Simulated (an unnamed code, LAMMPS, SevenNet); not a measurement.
Bulk modulus B0 of fluorite ZrO2 (high-temperature phase): levels of theory against measurement

Reference value: 248 GPa (measured, room temperature, yttria-stabilised, extrapolated to 0 % yttrium; as tabulated in Shin et al. (2018), arXiv:1708.09424).

| level (code) | value (GPa) | cell (Å³/atom) |
|---|---|---|
| ionic model pedone2006 (rigid ions, LAMMPS) | 303 | 11.01 |
| SevenNet-l3i5 | 233 | 11.38 |
| LDA (unnamed code) | [?] | 10.58 |
| PBE (unnamed code) | [?] | 11.16 |
| revPBE (unnamed code) | [?] | 11.32 |
| PBEsol-D3(BJ) (unnamed code) | 263 | 10.66 |
| r²SCAN (unnamed code) | 257 | 10.98 |
| PBE0 (unnamed code) | 263 | 10.86 |
| Hartree–Fock (unnamed code) | 280 | 11.07 |

Task: Fill in the missing entries.

Result: 
- LDA (unnamed code), value (GPa): 271
- PBE (unnamed code), value (GPa): 236
- revPBE (unnamed code), value (GPa): 226

Differences against the reference: ionic model pedone2006 +22 %, SevenNet-l3i5 -6.0 %, LDA +9.3 %, PBE -4.8 %, revPBE -8.9 %, PBEsol-D3(BJ) +6.0 %, r²SCAN +3.6 %, PBE0 +6.0 %, Hartree–Fock +12.9 %.

The reference is not for a static lattice or low temperature, so close values are not ranked against it.

The reference isn't brought to a static lattice, while the calculations are for one, so the differences are not the levels' errors alone. A static lattice is as a rule stiffer than a warm one, by over a tenth in soft solids.  LDA, PBE, revPBE, PBEsol-D3(BJ), r²SCAN, PBE0, Hartree–Fock: symmetry holds this phase in the static calculation, where it need not be a minimum. Each level is taken at its own relaxed cell. Cutoffs and k meshes differ between the levels. The unnamed code's density-functional and Hartree–Fock values are scalar-relativistic unless marked +SOC, with PAW data made under PBE.

Empirical potentials (ionic model pedone2006) are fitted to chosen data: where that held the value shown, agreement is built in, and what lay outside the fit can be far off. Machine-learned potentials (SevenNet-l3i5) are trained on DFT data: a solid inside that data is no test of them.

Differences are worked out from the printed values.
